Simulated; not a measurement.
## BP under load (space group P6_3mc): band-edge transport data

Input:

```
BP
1.0
    3.19225     0.00000     0.00000
   -1.59613     2.76457     0.00000
    0.00000     0.00000     5.29511
B P
2 2
Direct
  0.66667   0.33333   0.50041
  0.33333   0.66667   0.00041
  0.66667   0.33333   0.87459
  0.33333   0.66667   0.37459
```

All values below come from PBEsol with spin-orbit coupling, rigid bands (plane waves, PAW). Condition of this run: hydrostatic pressure -2 GPa (the target of the relaxation). How the cell was made: cell and atoms relaxed with PBEsol, then loaded as said.

The band gap is 0.87 eV and the electron conductivity mass (300 K, dilute) is 0.43 (x), 0.43 (y), 0.25 (z) mₑ. The hole conductivity mass (300 K, dilute) comes out as 0.43 (x), 0.43 (y), 0.60 (z) mₑ and the effective density of states N_c (300 K) is 1.0e19 cm⁻³. The effective density of states N_v (300 K) is 1.0e19 cm⁻³, the density-of-states mass, electrons comes out as 0.55 mₑ and the density-of-states mass, holes is 0.55 mₑ. The Seebeck coefficient, n-type 1e19 cm⁻³, 300 K comes out as -231 μV/K, the Seebeck coefficient, p-type 1e19 cm⁻³, 300 K is 253 μV/K and the best p-type power factor at 300 K for τ = 10 fs (best axis; densities from 1e16 to 1e21 cm⁻³ tried, whether or not they can be reached) is 6.2 μW/(cm·K²) at 1e20 cm⁻³.

Rigid bands; masses and Seebeck coefficients take one relaxation time τ for all states and one kind of carrier; polarons and phonon drag are left out.

BP under load (space group P6_3mc) is not the form stable at room temperature and pressure; it is a metastable, high-pressure, high- or low-temperature or hypothetical form.
